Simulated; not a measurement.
Ta_Si (beta Si3N4 host)

Level of theory: PBE, PAW (plane waves to 420 eV). A supercell of 84 sites (1×1×3 repeats of a cell of 28 atoms) was used; the energies come from a 2×2×2 shifted sampling of its zone. Site at the start: the Si(1) site. Charged cells carry a point-charge image correction with potential alignment at far atoms. Dielectric constants: PBE linear response of the host. Host gap at this level: 4.25 eV. Finite-size and sampling errors can reach tenths of an eV here. PBE underestimates the host's gap, which shifts levels and can delocalise carriers. Spin–orbit coupling is left out, which matters for these heavy elements. Each state is the lowest found from its start. For charge −1 only a run without spin polarisation was made: a triplet wasn't tried and could lie lower, which would also lower ε(0/−1).

Formation energies E_f are given with the Fermi level at the valence-band maximum. Chemical conditions: N-rich (Δμ(Si) = -2.47 eV, Δμ(Ta) = -2.77 eV, bounded by Ta3N5 (Cmcm); only phases computed here count, gases as isolated molecules at 0 K); Si-rich (Δμ(Si) = 0.00 eV, Δμ(Ta) = -1.43 eV, bounded by TaSi2 (P6_422); only phases computed here count, gases as isolated molecules at 0 K). Reference phases: Si: silicon, Ta: bcc Ta.

Charges with a result: +1, 0, −1. Others weren't obtained, and one of them could lie lower, also by skipping a charge.

```
charge         moment (μB)  largest move off a lattice site (Å)  image correction with alignment (eV)  E_f, N-rich (eV)  E_f, Si-rich (eV)
------  ------------------  -----------------------------------  ------------------------------------  ----------------  -----------------
+1      not spin-polarised                                 0.21                                  0.47              0.86               2.00
0                      1.0                                 0.27                                  0.00              3.21               4.35
−1      not spin-polarised                                 0.35                                 -0.05              6.54               7.68
```

Transition levels above the valence-band maximum: ε(+1/0) = 2.35 eV; ε(0/−1) = 3.33 eV. On the lower envelope of the bound states, inside the gap: (+1/0) at 2.35 eV; (0/−1) at 3.33 eV.

Flagged in the runs: a host whose relaxation on this sampling wasn't shown to rest.

All states together cost about 50 core-minutes (a rough figure).
